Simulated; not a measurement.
Al (fcc), Σ5 (310) [001] symmetric tilt. One Na atom replaces one Al atom in a bicrystal of 28 atoms (one solute to 26 Å² of one boundary, a high coverage); atoms relaxed, cell held. Energies count from the site farthest from both boundaries, which lies only 4.3 Å away; negative means that the solute is drawn to the site. The cell is neutral. k-points: Γ-centred 5×8×2 mesh; occupations: Fermi-Dirac, 0.10 eV; spin polarisation not allowed. Spin-orbit coupling is left out.

Sites tried, by distance from the nearest boundary plane (Å): 0.00, 0.00, 1.30, 1.79.

Task: Does Na segregate by the program with PBE, and with what energy at each site?

Result: 0.00 Å: -0.90 eV; 0.00 Å: 0.11 eV; 1.30 Å: -0.06 eV; 1.79 Å: -0.90 eV. The most favoured site tried binds it by 0.90 eV.
